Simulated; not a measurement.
## A computed series for ScCl3: pressure series

The parent structure is ScCl$_{3}$ (space group R-3, No. 148; a = 6.3504 Å, c = 17.7170 Å (hexagonal axes); layered, stacked along the Cartesian z axis).

Cell and atoms are relaxed at each pressure.

Levels (PAW): PBE-D3(BJ) (420 eV, no spin-orbit coupling); r2SCAN+rVV10 (500 eV, spin-orbit coupling left out).

The base cell above is that of PBE-D3(BJ); each level relaxes its own structures.

```tsv
case	volume per atom, PBE-D3(BJ)	volume per atom, r2SCAN+rVV10
pressure 1.8 GPa	23.53 Å³	23.54 Å³
pressure 4.2 GPa	21.90 Å³	22.02 Å³
pressure 9 GPa	19.97 Å³	___
pressure 18 GPa	17.93 Å³	18.22 Å³
pressure 30 GPa	16.31 Å³	16.61 Å³
pressure 45 GPa	14.97 Å³	___
pressure 60 GPa	13.98 Å³	___
```

Question: Some entries are withheld; estimate them.

Answer: 
- pressure 9 GPa, volume per atom, r2SCAN+rVV10: 20.19 Å³
- pressure 45 GPa, volume per atom, r2SCAN+rVV10: 15.28 Å³
- pressure 60 GPa, volume per atom, r2SCAN+rVV10: 14.31 Å³

The two levels differ by at most about 0.33 Å³. They put the cases in the same order.

Load acts through the strain it causes; cell and atoms are relaxed under it. Whether these cells are dynamically stable was not tested. Competing high-pressure phases were not computed. The final runs are not spin-polarised.
